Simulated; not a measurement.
Hops of point defects in bcc Mo, each between lowest sites run for its defect: PBE bands (plane waves to 420 eV, PAW, climbing-image NEB) beside the CHGNet universal potential on its own band (it has no charge state). Static nuclei, no finite-size correction. The rows are a random draw from the bands that converged and passed our checks of state and shape. Saddle orders were checked for a part of the study's bands only and are not shown. Vacancies start on their lattice site; split forms were not set up. Spin-orbit coupling is left out.

```json
[
 {"Row": "1", "Defect": "Os-vacancy pair (Os on Mo, Mo vacant), charge 0", "Route": "Os changes places with the vacancy (Os-vacancy distance between ideal sites 2.74 Å throughout)", "Hop (Å)": "2.76", "Cell and PBE mesh": "36 sites, 2×2×3 shifted", "CHGNet k-points": "none", "PBE barrier x (eV)": "1.11", "CHGNet barrier y (eV)": "0.72"},
 {"Row": "2", "Defect": "Zn-vacancy pair (Zn on Mo, Mo vacant), charge 0", "Route": "Zn changes places with the vacancy (Zn-vacancy distance between ideal sites 2.74 Å throughout)", "Hop (Å)": "2.30", "Cell and PBE mesh": "36 sites, 2×2×3 shifted", "CHGNet k-points": "none", "PBE barrier x (eV)": "0.34", "CHGNet barrier y (eV)": "0.47"},
 {"Row": "3", "Defect": "Cu-vacancy pair (Cu on Mo, Mo vacant), charge 0", "Route": "Cu changes places with the vacancy (Cu-vacancy distance between ideal sites 2.74 Å throughout)", "Hop (Å)": "2.31", "Cell and PBE mesh": "36 sites, 2×2×3 shifted", "CHGNet k-points": "none", "PBE barrier x (eV)": "0.34", "CHGNet barrier y (eV)": "0.41"},
 {"Row": "4", "Defect": "interstitial P, charge 0", "Route": "P moves farthest", "Hop (Å)": "2.21", "Cell and PBE mesh": "36 sites, 2×2×3 shifted", "CHGNet k-points": "none", "PBE barrier x (eV)": "0.79", "CHGNet barrier y (eV)": "0.08"},
 {"Row": "5", "Defect": "Mg-vacancy pair (Mg on Mo, Mo vacant), charge 0", "Route": "Mg changes places with the vacancy (Mg-vacancy distance between ideal sites 2.74 Å throughout)", "Hop (Å)": "2.29", "Cell and PBE mesh": "36 sites, 2×2×3 shifted", "CHGNet k-points": "none", "PBE barrier x (eV)": "0.47", "CHGNet barrier y (eV)": "0.35"},
 {"Row": "6", "Defect": "Sn-vacancy pair (Sn on Mo, Mo vacant), charge 0", "Route": "Sn changes places with the vacancy (Sn-vacancy distance between ideal sites 2.74 Å throughout)", "Hop (Å)": "2.14", "Cell and PBE mesh": "36 sites, 2×2×3 shifted", "CHGNet k-points": "none", "PBE barrier x (eV)": "0.44", "CHGNet barrier y (eV)": "0.41"},
 {"Row": "7", "Defect": "Al-vacancy pair (Al on Mo, Mo vacant), charge 0", "Route": "Al changes places with the vacancy (Al-vacancy distance between ideal sites 2.74 Å throughout)", "Hop (Å)": "2.46", "Cell and PBE mesh": "36 sites, 2×2×3 shifted", "CHGNet k-points": "none", "PBE barrier x (eV)": "0.60", "CHGNet barrier y (eV)": "?"}
]
```

Question: Fit a straight line y = a x + b to rows 1 to 6, predict row 7, and compare with the computed value.

Answer: Means: x̄ = 0.582, ȳ = 0.407 eV. Sums: Sxx = 0.472, Sxy = 0.087 eV². So a = Sxy/Sxx = 0.184 and b = ȳ − a x̄ = 0.300 eV, with a scatter of 0.22 eV about the line. Row 7: 0.184 × 0.60 + 0.300 ≈ 0.41 eV. The computed CHGNet value is 0.47 eV, +0.06 eV from the line, within the scatter. The line only summarises these rows of one host.
